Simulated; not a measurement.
**C, element substitutions**

Start from C in the diamond structure (space group Fd-3m, No. 227).

```
C
1.0
    0.00000     1.78581     1.78581
    1.78581     0.00000     1.78581
    1.78581     1.78581     0.00000
C
2
Direct
  0.50000   0.50000   0.50000
  0.75000   0.75000   0.75000
```

Each row replaces one element on all its sites; cell and atoms are relaxed.

Calculations: PBE (plane waves to 420 eV, PAW, without spin-orbit coupling), earlier PAW set.

Base values:

The lattice parameter a is 357.2 pm.

Q: The aim is a lattice parameter a between 465.4 pm and 512.1 pm. Which of these changes reaches it?
A. C → S
B. C → Be
C. C → Au
D. C → P

A: B, C → Be. It gives 489.7 pm; C → S gives 579.0 pm; C → P gives 548.8 pm; C → Au gives 616.2 pm. Changes not listed may reach it too

No phonon test of stability was made. As relaxed here, Be, S, P and Au are hypothetical phases, not in the database extracts checked.

The program is a first-principles code.
